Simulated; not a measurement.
A structure of fcc Pd (0 0 1) on tetragonal PbTiO3 (0 0 1) (film strained to the substrate, started from cuts of the bulks and a machine-learned relaxation; slabs Pb3Ti3O9 and Pd12, which can lie off the formulas) off equilibrium:

```xyz
27
Lattice="3.8390 0.0000 -0.0056 0.0000 3.8390 -0.0254 -0.6805 1.4146 28.3262" Properties=species:S:1:pos:R:3 pbc="T T T"
Pb    -0.0843     3.7390     4.7445
Ti     1.7848     1.8010     2.6380
O      1.6415     1.7748     0.9192
O      1.8318     3.7268     3.2107
O     -0.1032     1.8087     3.2294
Pb    -0.0161     3.7913     9.7380
Ti     1.8967     1.8573     7.6157
O      1.8791     1.8427     5.8827
O      1.8974     3.7812     8.1669
O     -0.0209     1.8622     8.1817
Pb    -0.1534     3.8830    14.6998
Ti     1.8318     1.9087    12.5110
O      1.8628     1.8832    10.7749
O      1.8100     3.8354    13.0239
O     -0.0985     1.9220    13.0445
Pd     1.6402     2.0553    19.0837
Pd    -0.2776     3.9742    19.0856
Pd    -0.2393     2.0042    16.9759
Pd     1.6930     3.9323    16.9849
Pd     1.6193     2.1377    23.2797
Pd    -0.3006     4.0569    23.2681
Pd    -0.3103     2.1017    21.1839
Pd     1.6094     4.0212    21.1668
Pd     1.7647     2.1416    27.4374
Pd    -0.1843     4.0942    27.4703
Pd    -0.2461     2.1621    25.3833
Pd     1.6718     4.0824    25.3699
```

Level of theory: PBE (plane waves to 420 eV, PAW). No spin–orbit coupling; the runs are not spin-polarised. Its k-point mesh 8×8×1, Fermi–Dirac width 0.05 eV.

Q: What forces act on the atoms (eV/Å, in the order given), and what is the pressure?

A: 
```csv
atom,Fx,Fy,Fz
Pb1,-0.074,-0.009,0.244
Ti2,-0.085,-0.024,0.603
O3,0.074,-0.073,-1.233
O4,-0.012,0.011,-0.132
O5,0.018,0.011,-0.100
Pb6,-0.017,0.002,-0.315
Ti7,-0.047,-0.013,-0.294
O8,0.017,0.001,0.125
O9,-0.010,0.001,0.140
O10,-0.025,0.004,0.143
Pb11,0.059,-0.048,-0.030
Ti12,0.011,-0.005,-1.014
O13,-0.060,0.036,0.433
O14,0.024,0.036,0.540
O15,-0.020,-0.015,0.520
Pd16,0.021,-0.004,-0.068
Pd17,0.014,0.003,0.095
Pd18,-0.008,0.068,-0.025
Pd19,-0.088,0.006,-0.079
Pd20,0.057,-0.015,0.071
Pd21,0.050,-0.004,0.015
Pd22,0.076,0.001,0.030
Pd23,0.031,-0.039,0.030
Pd24,-0.169,0.188,0.320
Pd25,0.065,-0.052,0.127
Pd26,-0.039,-0.115,-0.091
Pd27,0.137,0.048,-0.055
```

Pressure: -1.43 GPa.
